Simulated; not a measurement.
Step by step: reaction energy

Consider the reaction energy. Reaction: NaC8 (P6/mmm) + 8 C (graphite) → NaC16 (Cm). The sign is products less reactants.

NaC16 (Cm), 17 atoms in the cell; this is a structure built by hand that this text hasn't matched to a measured one. Conventional cell: a = 8.576 Å, b = 4.952 Å, c = 8.050 Å, α = γ = 90.00°, β = 100.36°.

NaC8 (P6/mmm), 9 atoms in the cell; this is a structure built by hand that this text hasn't matched to a measured one. Conventional cell: a = b = 4.9767 Å, c = 4.4817 Å, α = β = 90.00°, γ = 120.00°.

The program with PAW potentials; structures come from PBE+D3(BJ) relaxations, nuclei static, no net charge. The program runs with its default PAW set. Other levels take these structures. The lattices are those relaxed with PBE+D3(BJ), so at other levels the solids can be strained. Larger cells are relaxed on a coarser mesh till forces fall under 0.03 eV/Å, which some starts already meet.

Total energies of the cells in eV, at zero smearing width. They compare only within one column; the weights balance every element.

```
cell           atoms  weight    r2SCAN+D4
-------------  -----  ------  -----------
NaC16 (Cm)        17      +1  -5516.33632
NaC8 (P6/mmm)      9      −1  -3502.34038
C (graphite)       4      −2  -1006.96431
```

r2SCAN+D4: (-5516.33632) − (-3502.34038) − 2 × (-1006.96431) = -0.067 eV.

What follows from the r2SCAN+D4 value: Per mole of the reaction as written, -0.067 eV × 96.485 = -6.5 kJ.
